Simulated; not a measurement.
The starting structures come from a database of crystals and need not be the phases stable at ambient conditions.

Data:

```xyz
4
Lattice="3.7508 0.0000 0.0000 0.0000 3.7508 0.0000 0.0000 0.0000 3.7508" Properties=species:S:1:pos:R:3 pbc="T T T"
Fe     0.0000     1.8754     1.8754
Fe     1.8754     0.0000     1.8754
Fe     1.8754     1.8754     0.0000
Pt     0.0000     0.0000     0.0000
```

Space group of this cell: Pm-3m, Cu3Au type. The cell is taken as given; by PBEsol its mean pressure is -10.5 GPa.

Signs of the converged moments (0: under 0.4 μB), in the order of the atoms: + + + 0.

All runs by the program, plane waves and PAW, couplings at constrained moments in the imposed ferromagnetic order; the base is PBEsol. In LDA the ferromagnetic order is not the lowest state at this lattice: the couplings favour a long-wave spin spiral, so no ordering temperatures are given there.

The couplings belong to E = −Σ(i≠j) J_ij e_i·e_j (unit vectors, each pair twice).

| run | moment of Fe1 (μB, in a sphere of 0.41 times the shortest bond) | J to Fe1 at 3.75 Å in the base (meV) | mean-field T (K) | Tyablikov T (K) |
|---|---|---|---|---|
| base | 2.75 | 9.8 | 540 | 250 |
| LDA in place of PBEsol | (withheld) | (withheld) | none given | none given |
| lattice scaled by 1.02 | 2.86 | 8.8 | 660 | 480 |

Problem. Complete the blanks.

Solution. 
- LDA in place of PBEsol, moment of Fe1 (μB, in a sphere of 0.41 times the shortest bond): 2.65
- LDA in place of PBEsol, J to Fe1 at 3.75 Å in the base (meV): 8.9
